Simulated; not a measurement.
The reference is CdS in the zinc blende structure (space group F-43m, No. 216).

Levels (PAW): PBE (420 eV, no spin-orbit coupling); r2SCAN (500 eV, no spin-orbit coupling); HSE06 (420 eV, no spin-orbit coupling).

Levels that relaxed their own cell: PBE and r2SCAN.

Measured: band gap 2.48 eV (0 K or low temperature; as listed in arXiv:1206.3780); lattice parameter a 5.832 Å (room temperature; as listed in arXiv:1206.3780).

Problem. Knowing the measured values, estimate what each level computes.

Solution. 
```json
[
 {"level": "PBE", "band gap": "1.04 eV", "lattice parameter a": "5.927 Å"},
 {"level": "r2SCAN", "band gap": "1.54 eV", "lattice parameter a": "5.878 Å"},
 {"level": "HSE06", "band gap": "2.11 eV", "lattice parameter a": "–"}
]
```

Computed minus measured — band gap: PBE -1.44 eV, r2SCAN -0.94 eV, HSE06 -0.37 eV (closest: HSE06); lattice parameter a: PBE +1.6 %, r2SCAN +0.8 % (closest: r2SCAN). Measured values not marked as corrected hold thermal and zero-point effects that the static-lattice runs lack. A measured gap can be an optical one, lowered by exciton binding. Levels without spin-orbit coupling miss its lowering of the gap, often about a third of the valence-band splitting.

Single points use the geometry relaxed with r2SCAN. Stability against distortions was not tested.
